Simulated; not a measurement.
Cost and result by functional for the adsorption energy of OH on monolayer 1H MoS2, one in a 3x3 cell, started at the site 'over Mo at depth 1.6 Å', in the program (plane waves, PAW). Single points on the PBE structure, on one kind of machine; costs are rough ratios of the slab run's core time (references not counted) to the cheapest single point. r2SCAN's cost holds its higher cutoff (500 against 420 eV). Differences are taken against r2SCAN for comparison alone: no measured value is at hand, so the table doesn't rank accuracy. The points keep PBE's geometry, so the relaxation of a polaron and the settling of charge on one site are left out.

Model: 29-atom slab, 2x2x1 mesh, Fermi-Dirac 0.01 eV, dipole correction, 1 atoms held, the rest relaxed; no symmetry held; spin-polarised, ending with about 1.0 μB a cell; orders that need a larger cell were not tried, no spin-orbit, no U, no dispersion correction. At the end it is bonded to S. In PBE it is, or lies within 0.03 eV of, the lowest of the starts that converged. These notes are the PBE run's. RPBE: The program's check for a lower electronic state was not made. r2SCAN: The program's check for a lower electronic state was not made. Adsorption energies are against H2O(g) − ½ H2(g). A negative adsorption energy means that the adsorbate is more stable on the surface than in its reference.

```
functional                     relative cost  adsorption energy (eV)  less r2SCAN (eV)
-----------------------------  -------------  ----------------------  ----------------
RPBE                                       1                    2.59              0.06
r2SCAN                                     2                    2.53              0.00
PBE (the relaxed run's value)              –                    2.48             -0.05
```

The values span 0.11 eV, while the single points' costs differ by a factor of roughly 2. Differences are of unrounded values.

The program is a quantum-chemistry and plane-wave code.
